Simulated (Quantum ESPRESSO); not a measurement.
Checking a run of Quantum ESPRESSO on a (001) slab of Mg2Si3 (cut from a parent of space group no. 2; 20 atoms in the cell). The aim is a self-consistent single point with DFT, revPBE, plane waves, GBRV 1.5 ultrasoft (PBE) pseudopotentials.

Cell that was meant: a = 2.9822 Å, b = 7.8529 Å, c = 29.7539 Å, α = 90.00°, β = 90.00°, γ = 89.38°.

Part of the input:

```fortran
  ibrav = 0
  nat = 20
  ntyp = 2
  ecutwfc = 20
  ecutrho = 100
  occupations = 'smearing'
  smearing = 'methfessel-paxton'
  degauss = 0.0036749
```

Output, abridged:

```
     G-vector sticks info
     --------------------
     sticks:   dense  smooth     PW     G-vecs:    dense   smooth      PW
   [... lines left out ...]
        k(    8) = (   0.3333333  -0.1302174   0.0000000), wk =   0.2222222
        k(    9) = (  -0.5000000   0.0054369   0.0000000), wk =   0.1111111
        k(   10) = (  -0.5000000   0.1320297   0.0000000), wk =   0.2222222

     Dense  grid:    79203 G-vectors     FFT dimensions: (  18,  48, 180)

     Smooth grid:    56673 G-vectors     FFT dimensions: (  18,  45, 162)

     Initial potential from superposition of free atoms

     starting charge     125.5901, renormalised to     128.0000

     negative rho (up, down):  1.540E-02 0.000E+00
     Self-consistent Calculation

     iteration #  1     ecut=    20.00 Ry     beta= 0.20

     negative rho (up, down):  1.257E-02 0.000E+00

     total energy              =   -1115.05374262 Ry
     estimated scf accuracy    <       2.54506938 Ry

     iteration #  2     ecut=    20.00 Ry     beta= 0.20

     negative rho (up, down):  5.177E-03 0.000E+00

     total energy              =   -1114.03978522 Ry
     estimated scf accuracy    <       1.94295937 Ry

     iteration #  3     ecut=    20.00 Ry     beta= 0.20

     negative rho (up, down):  4.735E-03 0.000E+00

     total energy              =   -1114.35223763 Ry
     estimated scf accuracy    <       0.14598583 Ry

   [... 24 blocks of this kind left out ...]

     iteration # 28     ecut=    20.00 Ry     beta= 0.20

     negative rho (up, down):  1.211E-02 0.000E+00

     total energy              =   -1114.32189784 Ry
     estimated scf accuracy    <          1.0E-10 Ry

     iteration # 29     ecut=    20.00 Ry     beta= 0.20

     negative rho (up, down):  1.210E-02 0.000E+00
     End of self-consistent calculation

     the Fermi energy is     2.1561 ev

!    total energy              =   -1114.32189784 Ry
     estimated scf accuracy    <          2.6E-11 Ry
     smearing contrib. (-TS)   =       0.00007155 Ry
     internal energy E=F+TS    =   -1114.32196939 Ry

     convergence has been achieved in  29 iterations

     negative rho (up, down):  1.210E-02 0.000E+00

     Forces acting on atoms (cartesian axes, Ry/au):

     atom    1 type  1   force =     0.00543620    0.00601203   -0.00628847
     atom    2 type  1   force =    -0.00331880   -0.00525908   -0.00302314
     atom    3 type  1   force =     0.00799963    0.01227586    0.00069074
     atom    4 type  1   force =     0.00254531   -0.00203715    0.00001871
   [... lines left out ...]
     Total force =     0.036652     Total SCF correction =     0.000010
   [... lines left out ...]

     negative rho (up, down):  1.210E-02 0.000E+00
          total   stress  (Ry/bohr**3)                   (kbar)     P=     -529.30
  -0.00359008   0.00000662  -0.00001352         -528.12        0.97       -1.99
   0.00000662  -0.00361137  -0.00001546            0.97     -531.25       -2.27
  -0.00001352  -0.00001546  -0.00359293           -1.99       -2.27     -528.54

   JOB DONE.
```

Problem. Can these results be used? Check the input.

Solution. The run is not sound. The fault is an energy in the wrong unit. A bare number is read in the key's own unit, and eV, Ry (13.6 eV) and Ha (27.2 eV) lie far apart, so the setting ends up far from the one that was meant. To fix it, convert the value to the unit that the key expects. The run converged in 29 iterations without an error; against the sound input the free energy rises by 2.48 eV/atom and the largest force moves little (0.386 to 0.377 eV/Å).

The sound input it was made from differs as follows (other fixes are possible):
```diff
-  ecutwfc = 20
-  ecutrho = 100
+  ecutwfc = 40
+  ecutrho = 200
```

With that input, the run converged in 24 iterations: free energy E − TS -15210.6371 eV; Fermi level (on the code's own zero) 2.19 eV; pressure averaged over the cell with its vacuum -0.62 GPa; largest force (vector length) 0.386 eV/Å (DFT, revPBE, plane waves, GBRV 1.5 ultrasoft (PBE) pseudopotentials).

On the sound input: the starting cell comes from a database of computed structures (which also holds hypothetical and non-ambient phases and stackings), without a prior relaxation at this level. The slab is cut from that crystal, and its faces are unrelaxed. Spin polarisation is off, though cut faces can carry moments; the slab shows no gap. Without a gap this mesh is coarse (it stands for a supercell whose shortest in-plane vector is 18 Å).
